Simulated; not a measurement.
The starting structures come from a database of crystals and need not be the phases stable at ambient conditions.

Data:

```
AlMn
1.0
    2.94790     0.00000     0.00000
    0.00000     2.94790     0.00000
    0.00000     0.00000     2.94790
Mn Al
1 1
Cartesian
  1.47395   1.47395   1.47395
  0.00000   0.00000   0.00000
```

Space group of this cell: Pm-3m, CsCl type. The cell is taken as given; by PBEsol its mean pressure is -5.3 GPa.

Signs of the converged moments (0: under 0.4 μB), in the order of the atoms: + 0.

Level of theory: PBEsol (plane waves, PAW).

Varied: the period of the mesh of the couplings. Costs are rough processor-time ratios of whole runs on one shared host; the tightest setting serves as the reference and is not exact either. The collinear order is imposed.

```
setting   rough cost against the tightest  mean-field ordering temperature (K)
--------  -------------------------------  -----------------------------------
8×8×8                           about 1/7                                  272
10×10×10                        about 1/5                                  270
14×14×14             within a factor of 2                                  306
16×16×16                                1                                  280
```

Q: Which is the loosest setting from which on the mean-field ordering temperature stays within 14 K of the tightest one?

A: Only the tightest, 16×16×16: the series has not settled, and the next looser one is off by 25 K.
